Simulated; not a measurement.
# In(As,Sb): In4AsSb3

A 32-atom cell of In(As,Sb) started in the zinc blende structure, site fractions As 0.250, Sb 0.750, short-range order -0.06 in the first shell of the mixed sites (0 is random, a negative value favours unlike neighbours), space group P1 at the end.

The mixing enthalpy is taken against the end members in the zinc blende type, relaxed in the same cell and mesh.

All values below come from PBE (plane waves to 420 eV, PAW). No spin–orbit coupling; with elements this heavy it can move edges by tenths of an eV. Its k-point mesh 3×3×3, Fermi–Dirac width 0.01 eV.

The volume per atom comes out as 34.67 Å³. The In–Sb bonds is 2.863 Å on average, from 2.839 to 2.891 (48), the As–In bonds is 2.714 Å on average, from 2.688 to 2.740 (16) and the mixing enthalpy per site of the mixed sublattice is 21 meV. The departure of the mean lattice parameter from Vegard's line is under 0.15 %, inside the noise of the relaxations and the PBE gap over the mesh and listed points off it comes out as closed or nearly so.

```
CELL_PARAMETERS angstrom
     -6.52162     6.52506     6.52482
      6.52065    -6.51669     6.51548
      6.52376     6.51883    -6.51645
ATOMIC_POSITIONS crystal
  In 0.01127 0.26211 0.75983
  In 0.00080 0.49845 0.48603
  In 0.01122 0.74812 0.26030
  In 0.25194 0.00128 0.73823
  In 0.01406 0.01075 0.01214
  In 0.24852 0.23707 0.48638
  In 0.23931 0.48817 0.24035
  In 0.50076 0.75016 0.74950
  In 0.24874 0.73656 0.99876
  In 0.48923 0.99990 0.50144
  In 0.48469 0.24837 0.24698
  In 0.75141 0.50254 0.75246
  In 0.48708 0.49929 0.00018
  In 0.74935 0.75283 0.50160
  In 0.75011 0.00117 0.25323
  In 0.76200 0.26597 0.01448
  As 0.24786 0.49774 0.00398
  Sb 0.24787 0.74842 0.74693
  As 0.24764 0.99768 0.49549
  Sb 0.49851 0.25115 0.99972
  As 0.24808 0.25187 0.25037
  Sb 0.49423 0.49417 0.74652
  Sb 0.49193 0.74522 0.49347
  Sb 0.75543 0.00564 0.00360
  Sb 0.49448 0.99819 0.24964
  Sb 0.75144 0.25106 0.75316
  Sb 0.74834 0.49763 0.49586
  Sb 0.00491 0.75179 0.00641
  Sb 0.75159 0.74749 0.24904
  Sb 0.00551 0.00502 0.75335
  Sb 0.00539 0.25198 0.50052
  As 0.00628 0.50222 0.25006
```
